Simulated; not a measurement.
Consider a 16-atom cell of (Si,Ge,Sn,Pb) built on the sites of the diamond structure and then pre-relaxed with a learned potential, which moved atoms far off those sites, site fractions Si 0.250, Ge 0.250, Sn 0.250, Pb 0.250, short-range order 0.00 among the nearest mixed sites of the first mixed sublattice (0 is random, a negative value favours unlike neighbours; counted on the ideal sites), space group P1 at the end. Its start for the PBE relaxation, after the pre-relaxation:

```
CELL_PARAMETERS angstrom
      0.18870     7.27634     6.24822
      5.86396     0.59008     5.85766
      5.74033     6.75027     0.72806
ATOMIC_POSITIONS crystal
  Pb 0.31145 0.32454 0.29990
  Ge 0.28036 0.33686 0.91452
  Pb 0.44387 0.80878 0.35313
  Sn 0.47599 0.83311 0.79074
  Ge 0.80706 0.44579 0.42543
  Pb 0.98101 0.26633 0.79799
  Si 0.03954 0.88943 0.35222
  Ge 0.75341 0.99201 0.94010
  Si 0.07822 0.18563 0.29081
  Si 0.34867 0.23072 0.66433
  Si 0.34810 0.68928 0.19767
  Sn 0.14711 0.74952 0.83524
  Pb 0.67655 0.33609 0.28513
  Ge 0.59172 0.35881 0.81557
  Sn 0.85073 0.82826 0.27238
  Sn 0.86622 0.72484 0.76483
```

Levels used, each named beside its values: PBE (plane waves to 420 eV, PAW); PBE with spin-orbit coupling (plane waves to 420 eV, PAW); HSE06 (plane waves to 420 eV, PAW). Geometries and values that name no level are of the first. Values not marked SOC have no spin–orbit coupling. Its k-point mesh 4×4×4, Fermi–Dirac width 0.01 eV. HSE06 ran on meshes of its own (3×3×3); its edges and gaps are taken over the mesh and over extra points off it, mostly where PBE has its edges.

**Question.** Predict the volume, bond lengths and gap of the cell that PBE relaxes to from this distorted start.

**Answer.** 
| Quantity | Value |
|---|---|
| volume per atom | 27.13 Å³ |
| Pb–Si bonds (within 1.22 times the sum of covalent radii) | 2.901 Å on average, from 2.765 to 3.026 (7) |
| Ge–Sn bonds (within 1.22 times the sum of covalent radii) | 2.811 Å on average, from 2.767 to 2.908 (5) |
| Ge–Pb bonds (within 1.22 times the sum of covalent radii) | 3.129 Å on average, from 3.060 to 3.209 (4) |
| Si–Sn bonds (within 1.22 times the sum of covalent radii) | 2.677 Å on average, from 2.623 to 2.770 (4) |
| check of the structure type | not passed: over a tenth of the atoms count other neighbours than the ideal type within 1.2 times their shortest bond (scaled by covalent radii), so no mixing enthalpy is given |
| PBE gap over the mesh and listed points off it | closed (the bands overlap) |
| HSE06 gap (3×3×3 mesh) | closed |
| PBE+SOC gap over the mesh and listed points off it | closed (the bands overlap) |
